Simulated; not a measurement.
**Ca, thickness series**

Consider Ca in the fcc (Cu type) structure (space group Fm-3m, No. 225; a = 5.5685 Å). Axes: x, y, z lie along the cube axes.

Free-standing slabs (1 atom(s) a layer) normal to [111] with 15 Å of vacuum; in-plane cell held at bulk.

Calculations: r2SCAN, spin-orbit coupling left out.

Notes on the quantities. layer's space group: with vacuum; excess energy per area of both faces: slab less bulk energy over the cell's area: twice a surface energy; uncertain by up to 0.08 J/m².

```tsv
change	layer's space group	excess energy per area of both faces	thickness between the outermost nuclei	shortest interatomic distance
base	–	–	–	3.937 Å
1 layer	P6/mmm (No. 191)	–	–	3.937 Å
2 layers	P-3m1 (No. 164)	0.99 J/m²	3.03 Å	3.787 Å
3 layers	P-3m1 (No. 164)	1.01 J/m²	6.27 Å	3.873 Å
4 layers	P-3m1 (No. 164)	1.02 J/m²	9.49 Å	3.876 Å
5 layers	P-3m1 (No. 164)	1.01 J/m²	12.72 Å	3.878 Å
6 layers	P-3m1 (No. 164)	1.0 J/m²	15.94 Å	3.880 Å
7 layers	P-3m1 (No. 164)	1.0 J/m²	19.16 Å	3.876 Å
```

The excess energy carries the mismatch between the slab's and the bulk's meshes. Stability against distortions was not tested.
